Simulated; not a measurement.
Start from AlAs in the zinc blende structure (space group F-43m, No. 216; a = 5.6765 Å).

Modification: the cell is scaled by 1.0311 in all directions, atoms relaxed at fixed cell.

Level of theory: Kohn–Sham DFT with the r2SCAN functional, run with PAW and 500 eV plane waves, no SOC, earlier PAW set.

Base, band edges from the VBM (valence, conduction): X -2.22, 1.81; W -2.85, 4.72; L -0.85, 2.62; Γ 0.00, 2.63; K -1.84, 2.64; U -1.84, 2.64 eV.

Task: Give the band edges at the high-symmetry points of the new zone, measured from its valence-band maximum.

Result: 
| point | valence edge (eV) | conduction edge (eV) |
|---|---|---|
| Γ | 0.00 | 1.87 |
| X | -2.02 | 1.94 |
| U | -1.68 | 2.65 |
| K | -1.68 | 2.65 |
| L | -0.78 | 2.25 |
| W | -2.56 | 4.67 |

The gap is 1.87 eV, direct at Γ.

The cells carry an imposed strain or load. Whether these cells are dynamically stable was not tested.
